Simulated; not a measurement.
Consider CsSnI$_{3}$ in the cubic perovskite structure (space group Pm-3m, No. 221).

```xyz
5
Lattice="6.2713 0.0000 0.0000 0.0000 6.2713 0.0000 0.0000 0.0000 6.2713" Properties=species:S:1:pos:R:3 pbc="T T T"
Cs     0.0000     0.0000     0.0000
Sn     3.1357     3.1357     3.1357
I      3.1357     0.0000     3.1357
I      0.0000     3.1357     3.1357
I      3.1357     3.1357     0.0000
```

Cartesian axes are those of the cell as printed.

Level of theory: PBE (PAW, no spin-orbit coupling).

Before the change:

| Quantity | Result |
|---|---|
| Band gap | 0.45 eV |
| Pressure | 0.11 GPa |

Modification: biaxial strain −2.40 %, plane normal [001], relaxed out of plane (Cartesian); in-plane vectors clamped, the third vector and the atoms free.

### Question
How does this affect the band gap, pressure, energy relative to the base and out-of-plane strain?

### Answer
The band gap decreases by 0.33 eV, from 0.45 eV to 0.12 eV; the pressure (mean of the normal stresses, compression positive) increases by 0.71 GPa to 0.82 GPa; the energy rises by 9.2 meV/atom; the out-of-plane strain is +1.02 %.

With I present, leaving out spin-orbit coupling can change the band edges. Stability against distortions was not tested. Many cubic perovskites are stable only at high temperature; tilts and polar distortions were not tested. A zero or small gap of CsSnI3 under biaxial strain −2.40 %, plane normal [001], relaxed out of plane can be the functional's error rather than a property of the material.
